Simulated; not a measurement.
**SrB6 (space group Pm-3m, No. 221)**

```cif
data_B6Sr
_chemical_formula_sum 'Sr1 B6'
_space_group_name_H-M_alt 'P 1'
_space_group_IT_number 1
_cell_length_a 4.17262
_cell_length_b 4.17262
_cell_length_c 4.17262
_cell_angle_alpha 90.000
_cell_angle_beta 90.000
_cell_angle_gamma 90.000
loop_
_space_group_symop_operation_xyz
  'x, y, z'
loop_
_atom_site_label
_atom_site_type_symbol
_atom_site_fract_x
_atom_site_fract_y
_atom_site_fract_z
_atom_site_occupancy
Sr1 Sr 0.00000 0.00000 0.00000 1
B1 B 0.20281 0.50000 0.50000 1
B2 B 0.79719 0.50000 0.50000 1
B3 B 0.50000 0.20281 0.50000 1
B4 B 0.50000 0.79719 0.50000 1
B5 B 0.50000 0.50000 0.20281 1
B6 B 0.50000 0.50000 0.79719 1
```

The values are results of Kohn–Sham DFT with the PBEsol functional, run with PAW and 420 eV plane waves, spin-orbit coupling left out, not measurements. k-mesh 8×8×8 (Γ-centred); smearing 0.05 eV (Fermi–Dirac).

- Volume per atom = 10.38 Å³
- Density = 3.49 g/cm³
- Band gap = zero
- Total energy = -630.193 eV/atom (σ→0; compares only within this code and set-up)

No phonon test of stability was made. All final runs are without spin polarisation. Gaps under 0.05 eV, about the width of the smearing, are given as zero. The zero or small gap of SrB6 can change with the level of theory.
